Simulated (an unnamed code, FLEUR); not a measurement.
An unnamed-code input for a self-consistent single point of K₃Cd (Fm-3m, 4 atoms in the cell) (DFT, PBEsol, plane waves, PAW files made with PBE):

Unnamed-code input:
```yaml
# K3Cd
crystal:
  lattice:
    - [0.000000, 4.610340, 4.610340]
    - [4.610340, 0.000000, 4.610340]
    - [4.610340, 4.610340, 0.000000]
  atoms:
    - { symbol: K, position: [0.250000, 0.250000, 0.250000] }
    - { symbol: K, position: [0.750000, 0.750000, 0.750000] }
    - { symbol: K, position: [0.500000, 0.500000, 0.500000] }
    - { symbol: Cd, position: [0.000000, 0.000000, 0.000000] }
basis:
  ecutwfc: 420.0 eV
kpoints:
  mp_grid: { grid: [4, 4, 4] }
hamiltonian:
  xc: pbesol
  pseudopotentials: { paw: { folder: ./paw }, kind: paw }
scf:
  occupations: { method: gaussian, width: 0.05 eV }
output:
  forces: true
  eigenvalues: true
  stress: true
```

**Question.** Translate this input to FLEUR.

**Answer.** One input that does it, except for the stress, which this FLEUR run doesn't compute (other inputs would do too):

Input of the input generator:

```
K3Cd FLAPW
&input film=f /
-0.0000000000 8.7122799414 8.7122799414
8.7122799414 -0.0000000000 8.7122799414
8.7122799414 8.7122799414 -0.0000000000
1.0
1.0 1.0 1.0

4
19 0.2500000000 0.2500000000 0.2500000000
19 0.7500000000 0.7500000000 0.7500000000
19 0.5000000000 0.5000000000 0.5000000000
48 0.0000000000 0.0000000000 0.0000000000

&comp jspins=1 /
&exco xctyp='PBEs' /
&kpt div1=4 div2=4 div3=4 gamma=t /
&end /
```

```xml
<?xml version="1.0" encoding="UTF-8" standalone="no"?>
<fleurInput fleurInputVersion="0.39">
   <comment>
      K3Cd FLAPW                                                                                          
   </comment>
   <calculationSetup>
      <cutoffs Kmax="3.8" Gmax="13.3" GmaxXC="13.3" numbands="0"/>
      <scfLoop itmax="80" minDistance="0.00001" maxIterBroyd="99" imix="Anderson" alpha="0.05" precondParam="0.0" spinf="2.0"/>
      <coreElectrons ctail="T" frcor="F" kcrel="0" coretail_lmax="0"/>
      <xcFunctional name="PBEs" relativisticCorrections="F"/>
      <magnetism jspins="1"/>
      <soc l_soc="F" theta="0.0" phi="0.0" spav="F"/>
      <expertModes spex="0" secvar="F"/>
      <geometryOptimization l_f="T" forcealpha="1.0" forcemix="BFGS" epsdisp="0.00001" epsforce="0.00001"/>
      <ldaU l_linMix="F" mixParam="0.05" spinf="1.0"/>
   </calculationSetup>
   <cell>
      <bzIntegration valenceElectrons="45.0" mode="gauss" fermiSmearingEnergy="0.00183747">
         <kPointListSelection listName="default-1"/>
         <!-- k-points included here -->
         <xi:include xmlns:xi="http://www.w3.org/2001/XInclude" href="kpts.xml"> </xi:include>
      </bzIntegration>
      <!-- symmetry operations included here -->
      <xi:include xmlns:xi="http://www.w3.org/2001/XInclude" href="sym.xml"> </xi:include>
      <bulkLattice scale="1.0">
         <bravaisMatrix>
            <row-1>    0.0000000000000000     8.7122799414000003     8.7122799414000003</row-1>
            <row-2>    8.7122799414000003     0.0000000000000000     8.7122799414000003</row-2>
            <row-3>    8.7122799414000003     8.7122799414000003     0.0000000000000000</row-3>
         </bravaisMatrix>
      </bulkLattice>
   </cell>
   <atomSpecies>
      <species name="Potassium (K)" element="K" atomicNumber="19">
         <mtSphere radius="2.68" gridPoints="925" logIncrement="0.013"/>
         <atomicCutoffs lmax="10" lnonsphr="8"/>
         <electronConfig flipSpins="F">
            <coreConfig>(1s1/2) (2s1/2) (2p1/2) (2p3/2)</coreConfig>
            <valenceConfig>(3s1/2) (3p1/2) (3p3/2) (4s1/2)</valenceConfig>
            <stateOccupation state="(4s1/2)" spinUp="0.5" spinDown="0.5"/>
         </electronConfig>
         <energyParameters s="4" p="4" d="3" f="4"/>
         <lo type="SCLO" l="0" n="3" eDeriv="0"/>
         <lo type="SCLO" l="1" n="3" eDeriv="0"/>
      </species>
      <species name="Cadmium (Cd)" element="Cd" atomicNumber="48">
         <mtSphere radius="2.68" gridPoints="925" logIncrement="0.014"/>
         <atomicCutoffs lmax="10" lnonsphr="8"/>
         <electronConfig flipSpins="F">
            <coreConfig>(1s1/2) (2s1/2) (2p1/2) (2p3/2) (3s1/2) (3p1/2) (3p3/2) (4s1/2) (3d3/2) (3d5/2)</coreConfig>
            <valenceConfig>(4p1/2) (4p3/2) (5s1/2) (4d3/2) (4d5/2)</valenceConfig>
         </electronConfig>
         <energyParameters s="5" p="5" d="4" f="4"/>
         <lo type="SCLO" l="1" n="4" eDeriv="0"/>
         <lo type="HELO" l="2" n="5" eDeriv="0"/>
      </species>
   </atomSpecies>
   <atomGroups>
      <atomGroup species="Potassium (K)">
         <relPos label="                   1">1.000/4.000 1.000/4.000 1.000/4.000</relPos>
         <relPos label="                   2">-1.000/4.000 -1.000/4.000 -1.000/4.000</relPos>
         <force calculate="T" relaxXYZ="TTT"/>
      </atomGroup>
      <atomGroup species="Potassium (K)">
         <relPos label="                   3">1.000/2.000 1.000/2.000 1.000/2.000</relPos>
         <force calculate="T" relaxXYZ="TTT"/>
      </atomGroup>
      <atomGroup species="Cadmium (Cd)">
         <relPos label="                   4">.0000000000 .0000000000 .0000000000</relPos>
         <force calculate="T" relaxXYZ="TTT"/>
      </atomGroup>
   </atomGroups>
   <output dos="F" band="F" slice="F">
      <checks vchk="F" cdinf="F"/>
      <bandDOS minEnergy="-.5*Htr" maxEnergy="0.5*Htr" sigma="0.015" storeEVData="T"/>
      <vacuumDOS vacdos="F" integ="F" star="F" nstars="0" locx1="0.0" locy1="0.0" locx2="0.0" locy2="0.0" nstm="0" tworkf="0.0"/>
      <unfoldingBand unfoldBand="F" supercellX="1" supercellY="1" supercellZ="1"/>
      <plotting iplot="0" polar="F">
         <plot TwoD="T" vec1="  1.0  0.0  0.0" vec2="  0.0  1.0  0.0" vec3="  0.0  0.0  1.0" zero="  0.0  0.0  0.0" file="plot"/>
      </plotting>
      <chargeDensitySlicing numkpt="0" minEigenval="0.0" maxEigenval="0.0" nnne="0" pallst="F"/>
      <specialOutput eonly="F"/>
      <magneticCircularDichroism mcd="F" energyLo="-10.0" energyUp="0.0"/>
   </output>
  <!-- We include the file relax.xml here to enable relaxations (see documentation) -->
  <xi:include xmlns:xi="http://www.w3.org/2001/XInclude" href="relax.xml"> <xi:fallback/> </xi:include>
</fleurInput>
```

Basis, cutoffs, solver keys and any potentials are the target program's own. This input uses DFT, PBEsol, all-electron FLAPW (FLEUR), scalar-relativistic valence.

The starting cell comes from a database of computed structures (which also holds hypothetical and non-ambient phases and stackings), without a prior relaxation at this level.
